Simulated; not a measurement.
Surface energy of the (100) surface of beta Mo2N in its 1x1 cell (cut with top plane 4 Mo + 2 N, bottom plane 4 Mo + 2 N), outermost plane spacing 2.13 Å in the ideal cut, worked from total energies, which count from the potentials' own zero.

The numbers are results of PBE (plane waves to 420 eV, PAW), not measurements.

Model: 36-atom slab, Mo24N12, 10.6 Å thick at the start, 9x5x1 mesh, Fermi-Dirac 0.1 eV, dipole correction, all atoms relaxed; start symmetry kept, larger cells not searched; no spin, no spin-orbit, no U.

| quantity | value |
|---|---|
| slab, Mo24N12 | -123554.2364 eV |
| bulk cell, Mo4N2, on the slab's in-plane mesh | -20593.7118 eV |
| area of one face | 34.152 Å² |

Task: What surface energy follows, as the mean over the slab's two faces?

Result: the slab holds N = 6 bulk cells, so E(slab) − N·E(bulk) = 8.035 eV. Divided by 2A = 68.30 Å² this is 117.6 meV/Å², and with 1 eV/Å² = 16.02 J/m², γ = 1.88 J/m².
